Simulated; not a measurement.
AlP (zinc blende), cut as (110) film, 4 layers, bare; geometry relaxed with PBE. The relaxation kept the symmetry of its start, so a lower minimum of less symmetry isn't excluded. The in-plane lattice is held at the bulk value. The smallest surface cell admits no reconstruction. With PBE the gap on the k-mesh of the run is 1.45 eV. k-points: Γ-centred 5×7×1 mesh; occupations: Fermi-Dirac, 0.020 eV; spin polarisation not allowed. Spin-orbit coupling is left out.

**Question.** What gap does HSE06 give on the same geometry and mesh?

**Answer.** 2.14 eV, wider by 0.69 eV.
